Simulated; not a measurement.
## Alloy series in PbSe

Take PbSe in the rock salt structure (space group Fm-3m, No. 225) as the base.

```
PbSe
1.0
    0.00000     3.05080     3.05080
    3.05080     0.00000     3.05080
    3.05080     3.05080     0.00000
Se Pb
1 1
Direct
  0.00000   0.00000   0.00000
  0.50000   0.50000   0.50000
```

The other end (x = 1) is PbS in the rock salt structure (space group Fm-3m, No. 225): 25.71 Å³/atom, gap 0.19 eV (both with PBEsol).

S replaces a fraction x of Se; each row is one arrangement (x, atoms in the cell, starting space group or random), fully relaxed.

Levels (PAW): PBEsol (420 eV, no spin-orbit coupling); r2SCAN (500 eV, no spin-orbit coupling).

Band gaps by level, all at the geometries relaxed with PBEsol:

```
case                            PBEsol   r2SCAN
-----------------------------  -------  -------
base                           0.17 eV  0.54 eV
x(S) = 0.5, 8 atoms, I4_1/amd  0.16 eV  0.53 eV
x(S) = 0.75, 8 atoms, Cmmm     0.12 eV  0.47 eV
```

Single points use the geometry relaxed with PBEsol. These are small ordered cells, not random alloys; other orderings at the same x differ. Spin-orbit coupling, missing from the scalar runs, can matter with Pb. No phonon test of stability was made. The zero or small gap of Pb2SeS, PbSe, PbS and Pb4SeS3 can change with the level of theory.
